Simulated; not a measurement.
Start of a relaxation of rock salt AlN, (110) cell, strained to TiN (AlN held in this type, which need not be the stable form; held in plane at the lattice of TiN):

```yaml
crystal:
  lattice:
    - [3.00284, 0.00000, 0.00000]
    - [0.00000, 4.24761, 0.00000]
    - [0.00000, 0.00000, 2.78663]
  atoms:
    - { symbol: Al, position: [0.00000, 0.00000, 0.00000] }
    - { symbol: N, position: [0.00000, 0.50000, 0.00000] }
    - { symbol: Al, position: [0.50000, 0.50000, 0.50000] }
    - { symbol: N, position: [0.50000, 0.00000, 0.50000] }
```

Level of theory: PBE (plane waves to 420 eV, PAW). Spin–orbit coupling is left out. Its k-point mesh 10×7×11, Fermi–Dirac width 0.01 eV.

Held fixed: cell quantities a, b, angles; free forces relaxed under 0.01 eV/Å.

Task: What does it relax into, and how much energy is released?

Result: The energy falls by 0.037 eV, and the end has space group Immm, which the start had and the run cannot lower.

```yaml
crystal:
  lattice:
    - [3.00284, 0.00000, 0.00000]
    - [0.00000, 4.24761, 0.00000]
    - [0.00000, 0.00000, 2.85362]
  atoms:
    - { symbol: Al, position: [0.00000, 0.00000, 0.00000] }
    - { symbol: N, position: [0.00000, 0.50000, 0.00000] }
    - { symbol: Al, position: [0.50000, 0.50000, 0.50000] }
    - { symbol: N, position: [0.50000, 0.00000, 0.50000] }
```
